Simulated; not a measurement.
Consider WTe2 (space group Fm-3m, No. 225; a = 6.569 Å; a hypothetical phase, not in the database extracts checked).

One thing is altered: full substitution Te → Sn, then cell and atoms are relaxed.

Levels (PAW): PBEsol (420 eV, without spin-orbit coupling); PBEsol+SOC (420 eV, noncollinear with spin-orbit coupling).

The geometry is relaxed with PBEsol.

```
Property           Value
---------------  -------
PBEsol pressure  0.0 GPa
```

How does going to PBEsol+SOC change the pressure?

The pressure goes from zero to 0.3 GPa.

Single points use the geometry relaxed with PBEsol. The spin-orbit shifts are approximate. Stability against distortions was not tested. As relaxed here, Sn2W is a hypothetical phase, not in the database extracts checked. The runs without spin-orbit coupling are not spin-polarised. Sn2W and WTe2 have a high density of states at the Fermi level and may be magnetic at this level.
